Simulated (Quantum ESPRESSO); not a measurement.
## A series of runs on AgGaS₂ (I-42d, 8 atoms in the cell)

```
AgGaS2
1.0
   -2.88000     2.88000     5.15000
    2.88000    -2.88000     5.15000
    2.88000     2.88000    -5.15000
Ga Ag S
2 2 4
Direct
  0.50000   0.50000   0.00000
  0.25000   0.75000   0.50000
  0.00000   0.00000   0.00000
  0.75000   0.25000   0.50000
  0.87500   0.83500   0.46000
  0.16500   0.62500   0.04000
  0.37500   0.41500   0.54000
  0.58500   0.12500   0.96000
```

Base run A: PBE, PSlibrary PAW (PBE) pseudopotentials run with Quantum ESPRESSO 7.5, self-consistent single point.

Its settings: ecutwfc = 70 Ry; ecutrho = 420 Ry; occupations = smearing; smearing = gauss; degauss = 0.0036749 Ry; K_POINTS = automatic 6 6 6 0 0 0; conv_thr = 1e-10 Ry.

The starting cell has typed, rounded lattice constants, without a prior relaxation at this level.

A dash stands where there is no value to compare (another energy zero or no entropy term, no result, no spin, no clean gap, or a mesh too coarse for one). 

Run A gave: pressure (GPa) 2.63; largest force (eV/Å) 0.274; gap on the mesh (eV) 1.130.

Runs:
- B: vdw_corr: default → grimme-d2 [PBE-D2]
- C: vdw_corr: default → grimme-d3; dftd3_version: default → 3; dftd3_threebody: default → false [PBE-D3(0)]
- D: vdw_corr: default → grimme-d3; dftd3_version: default → 4; dftd3_threebody: default → false [PBE-D3(BJ)]
- E: vdw_corr: default → grimme-d3; dftd3_version: default → 4; dftd3_threebody: default → true [PBE-D3(BJ) with three-body term]

**Question.** What does run C change against A?

**Answer.** The pressure goes from 2.63 to 0.07 GPa, the largest force moves little (0.274 to 0.267 eV/Å) and the gap on the mesh stays at 1.130 eV.

**Question.** What does run B change against A?

**Answer.** The pressure goes from 2.63 to -1.10 GPa, the largest force goes from 0.274 to 0.244 eV/Å and the gap on the mesh stays at 1.130 eV.

**Question.** What does run D change against A?

**Answer.** The pressure goes from 2.63 to 0.00 GPa, the largest force moves little (0.274 to 0.267 eV/Å) and the gap on the mesh stays at 1.130 eV.

| run | pressure (GPa) | largest force (eV/Å) | gap on the mesh (eV) | dispersion energy (eV/atom) |
|---|---|---|---|---|
| A | 2.63 | 0.274 | 1.130 | – |
| B | -1.10 | 0.244 | 1.130 | -0.281 |
| C | 0.07 | 0.267 | 1.130 | -0.292 |
| D | 0.00 | 0.267 | 1.130 | -0.322 |
| E | 0.30 | 0.267 | 1.130 | -0.302 |
